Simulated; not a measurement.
For MoTe₂ (model structure, started from the CdI2 type, P-3m1, No. 164, 3 atoms in the cell), PBE (plane waves, PAW) gives:

```
Quantity                         Result
------------------------------  -------
equilibrium lattice constant a  3.510 Å
lattice parameter c             7.878 Å
```

### Question
What does PBE-D3(BJ) (PAW) give for the same quantities?

### Answer

- lattice constant a: 3.472 Å (falls by 1.1 %)
- lattice parameter c: 6.988 Å (shrinks by 11 %)

Changes are worked out from the printed values.

Unless a cell is named, each level is at its own relaxed cell (PBE 28.01, PBE-D3(BJ) 24.32 Å³/atom).

Caveats: a distance lies near a switch of the dispersion term, which can move the cell (PBE-D3(BJ)). The program's density-functional and Hartree–Fock values are scalar-relativistic unless marked +SOC, with PAW data made under PBE.

A model structure was made by putting elements into a prototype or built by hand; it is no filed structure, need not be a known phase, and can be a saddle point held by its symmetry.
